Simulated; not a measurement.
Antifluorite Li2Se was calculated with r²SCAN (PAW).

Numerical settings: plane-wave cutoff 560 eV, 10×10×10 k mesh, Fermi–Dirac smearing 0.01 eV, scalar-relativistic PAW data made under PBE.

The cell has the measured lattice: a = b = c = 6.002 Å, α = β = γ = 90.00°.

Q: Estimate the band gap and smallest direct gap on the k points sampled that the calculation returns.

A: 
band gap: 3.48 eV (indirect)
smallest direct gap on the k points sampled: 4.06 eV

Note: cell and atoms aren't relaxed at this level (pressure -0.3 GPa).

Spin–orbit coupling is not included.

Static lattice: no zero-point or thermal effects.

The result took about 12 core-seconds (a rough figure).

The program is an electronic-structure code.
